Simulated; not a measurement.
A structure of fcc Pt (1 1 1) on diamond (1 1 1) (film strained to the substrate, faces as cut) off equilibrium:

```xyz
68
Lattice="5.0509 0.0000 -0.0051 2.5255 4.3742 -0.0034 -1.0764 -2.1915 23.5326" Properties=species:S:1:pos:R:3 pbc="T T T"
C      6.2660     2.5184     1.4521
C      3.7529     2.5326     1.4501
C      5.0094     0.3170     1.4517
C      2.4622     0.3371     1.4574
C      3.7418     3.9783     1.0554
C      6.2385     3.9743     0.9756
C      2.4881     1.8145     0.9731
C      5.0165     1.7685     0.9690
C      3.7464     1.0639     3.5372
C      1.2191     1.0649     3.5385
C      5.0109     3.2526     3.5329
C      2.4849     3.2487     3.5348
C      6.2712     2.5212     3.0211
C      3.7511     2.5164     3.0248
C      5.0019     0.3329     3.0250
C      2.4841     0.3423     3.0290
C      1.2236    -0.3918     5.6014
C      3.7497    -0.3920     5.5993
C      2.4862     1.7955     5.6003
C      5.0115     1.7956     5.5986
C      3.7483     1.0658     5.0849
C      1.2222     1.0663     5.0861
C      5.0116     3.2532     5.0810
C      2.4860     3.2525     5.0827
C      6.2774     2.5262     7.6593
C      3.7517     2.5263     7.6620
C      5.0147     0.3389     7.6609
C      2.4894     0.3389     7.6629
C      1.2255    -0.3905     7.1482
C      3.7515    -0.3905     7.1460
C      2.4882     1.7968     7.1469
C      5.0137     1.7968     7.1451
C      3.7564     1.0690     9.7252
C      1.2314     1.0679     9.7266
C      5.0191     3.2555     9.7209
C      2.4927     3.2555     9.7258
C      6.2808     2.5262     9.2054
C      3.7549     2.5267     9.2084
C      5.0179     0.3393     9.2074
C      2.4930     0.3392     9.2092
C      1.2370    -0.3980    11.7836
C      3.7540    -0.3888    11.7826
C      2.4981     1.7964    11.7859
C      5.0297     1.8010    11.7790
C      3.7610     1.0696    11.2736
C      1.2365     1.0656    11.2746
C      5.0233     3.2546    11.2682
C      2.4949     3.2541    11.2739
C      6.3025     2.5445    13.8341
C      3.7735     2.4969    13.8343
C      5.0260     0.3367    13.7515
C      2.4716     0.3373    13.8375
C      1.2202    -0.3983    13.3564
C      3.7668    -0.3760    13.3581
C      2.4984     1.7934    13.3559
C      5.0371     1.7816    13.3525
Pt     4.0541    -1.3455    15.8328
Pt     4.0603     1.9691    15.8207
Pt     1.8718     0.3092    15.8233
Pt     5.8713     1.7130    18.0637
Pt     3.3467     0.3276    18.0696
Pt     0.7637    -1.1727    18.0844
Pt     5.0475     0.3064    20.2383
Pt     2.5302    -1.1726    20.2167
Pt     2.5490     1.7559    20.3777
Pt     4.1833    -0.9388    22.5069
Pt     4.5589     1.7751    22.5279
Pt     1.6613     0.1035    22.4977
```

Computed with PBE (plane waves to 420 eV, PAW). Spin–orbit coupling is left out; the runs are not spin-polarised. Its k-point mesh 6×6×1, Fermi–Dirac width 0.05 eV.

Task: What forces act on the atoms (eV/Å, in the order given), and what is the pressure?

Result: 
```tsv
atom	Fx	Fy	Fz
C1	0.010	-0.003	0.379
C2	0.112	-0.930	0.117
C3	-0.861	0.306	0.095
C4	0.705	0.611	0.194
C5	0.076	0.006	-0.599
C6	-0.215	-0.225	0.179
C7	-0.077	0.319	0.165
C8	0.301	-0.051	0.246
C9	-0.002	0.004	-0.299
C10	-0.007	0.024	0.021
C11	0.003	-0.023	0.040
C12	-0.047	0.009	0.027
C13	-0.022	-0.002	0.027
C14	0.166	0.370	0.361
C15	0.208	-0.338	0.390
C16	-0.375	-0.027	0.376
C17	0.003	-0.004	-0.042
C18	-0.012	-0.021	-0.064
C19	-0.011	0.000	-0.054
C20	0.017	0.004	-0.067
C21	0.013	0.011	0.122
C22	-0.039	-0.021	0.092
C23	0.002	0.036	0.103
C24	0.034	-0.026	0.118
C25	-0.001	-0.021	-0.064
C26	0.008	-0.005	-0.056
C27	0.008	-0.006	-0.044
C28	0.011	-0.009	-0.049
C29	0.009	-0.002	0.050
C30	0.005	0.005	0.045
C31	0.013	-0.008	0.053
C32	-0.004	0.004	0.039
C33	0.019	0.013	-0.105
C34	0.021	-0.048	-0.084
C35	0.008	-0.005	-0.097
C36	-0.032	-0.013	-0.096
C37	0.009	-0.006	0.049
C38	-0.007	-0.009	0.054
C39	0.002	0.000	0.065
C40	-0.006	0.016	0.056
C41	-0.320	-0.052	-0.317
C42	0.139	0.285	-0.301
C43	-0.019	-0.029	-0.097
C44	0.151	-0.252	-0.291
C45	-0.035	0.000	-0.019
C46	0.002	0.026	0.005
C47	-0.024	-0.006	0.218
C48	0.010	-0.019	0.004
C49	0.277	0.094	-0.260
C50	-0.077	-0.309	-0.252
C51	0.022	0.033	1.152
C52	-0.211	0.165	-0.276
C53	0.711	-0.534	-0.232
C54	-0.851	-0.379	-0.220
C55	-0.004	0.020	-0.229
C56	0.110	0.935	-0.280
Pt57	0.193	0.218	0.414
Pt58	0.132	-0.269	0.425
Pt59	-0.276	0.090	0.433
Pt60	-0.182	-0.287	-0.006
Pt61	0.380	-0.073	-0.044
Pt62	-0.068	0.408	-0.116
Pt63	0.092	0.000	-0.378
Pt64	0.081	0.050	-0.053
Pt65	-0.047	0.012	0.319
Pt66	0.114	-0.103	-0.448
Pt67	-0.376	-0.039	-0.488
Pt68	0.034	0.082	-0.404
```

Pressure: -0.56 GPa.
